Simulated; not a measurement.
## Rb under a change: biaxial strain −2.50 %, plane normal [111], relaxed out of plane

The parent structure is Rb in the bcc (W type) structure (space group Im-3m, No. 229; a = 5.571 Å; relaxed with 0.1 eV smearing). Axes: x, y, z lie along the cube axes.

It is then changed as follows: compressive biaxial strain of 2.50 % in the plane normal to [111], as in epitaxy on a mismatched substrate; the out-of-plane cell vector and the atoms relax.

Computed with Kohn–Sham DFT with the PBEsol functional, run with PAW and 420 eV plane waves, no spin-orbit coupling. Γ-centred 17×17×17 mesh, Fermi–Dirac width 0.1 eV.

The volume per atom drops by 3.027 Å³ (86.46 Å³ → 83.44 Å³) and the space group becomes R-3m (No. 166) (base: Im-3m (No. 229)). The energy grows by 2.2 meV/atom and the pressure (mean of the normal stresses, compression positive) rises from 0.0 GPa to 0.11 GPa. The band gap remains zero and the out-of-plane strain comes out as +1.51 %. The ratio −ε⊥/ε∥ is 0.60 and the mean in-plane stress (compression positive) comes out as +0.2 GPa.

Final structure (turned so that z lies along the plane normal):

```
Rb
1.0
    7.68201     0.00000     0.00000
    3.84101     6.65282     0.00000
    3.84101    -2.21761     1.63260
Rb
1
Direct
  0.00000   0.00000   0.00000
```

Cost of the whole job for the changed cell (relaxation, final SCF and bands): very roughly 100 core-seconds.

Whether these cells are dynamically stable was not tested. The final runs are not spin-polarised.
